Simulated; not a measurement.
Computed with PBE (plane waves to 420 eV, PAW).

Host crystal: rock-salt TiN, a metal or without a clear band gap (PBE).

Plane-averaged electrostatic potential energy along the normal, in eV from the Fermi level, for C on the 1x1 (111) surface of rock-salt TiN (cut with top plane Ti), one in a 2x1 cell, started at the site 'hollow Ti-Ti-Ti over Ti at depth 2.3 Å':

```tsv
z (Å)	V (eV)
5.30	4.63
5.59	4.63
5.89	4.62
6.18	4.61
6.48	4.59
6.77	4.54
7.07	4.45
7.36	4.29
7.66	3.98
7.95	3.41
8.24	2.38
8.54	0.61
8.83	-2.85
9.13	-7.90
9.42	-11.49
9.72	-12.44
10.01	-11.06
10.31	-10.14
10.60	-10.50
10.89	-10.19
11.19	-8.74
11.48	-9.73
11.78	-12.37
12.07	-12.93
12.37	-10.91
12.66	-8.09
12.96	-8.42
13.25	-9.76
13.54	-8.62
13.84	-8.45
14.13	-11.22
14.43	-13.12
14.72	-12.40
15.02	-9.78
15.31	-9.00
15.61	-9.88
15.90	-8.94
16.19	-7.59
16.49	-9.38
16.78	-11.81
17.08	-12.03
17.37	-10.04
17.67	-7.32
17.96	-4.59
18.26	-1.28
18.55	2.40
18.84	4.35
19.14	5.12
19.43	5.44
19.73	5.57
20.02	5.63
20.32	5.65
20.61	5.66
20.91	5.67
21.20	5.67
21.49	5.67
21.79	5.67
22.08	5.67
22.38	5.67
```

Set-up: 15 atoms, 7.2 Å thick at the start under the adsorbate (thin: gaps and levels are the slab's own); mesh 5x10x1; 0.1 eV smearing; dipole correction on; 6 atoms held, the rest relaxed; held to the start's symmetry, so lower structures may exist; no spin, no spin-orbit, no U, no dispersion correction. At the end it is bonded to 3 Ti. In PBE it is, or lies within 0.03 eV of, the lowest of the starts that converged.

**Question.** The surface cell has an area of 15.62 Å². What dipole along the normal does the step between the two vacuum levels imply?

**Answer.** the top vacuum level lies 1.04 eV above the bottom one; p = −ε₀ A ΔV (ε₀ = 0.005526 e/(V·Å)) gives -0.09 e·Å a cell.
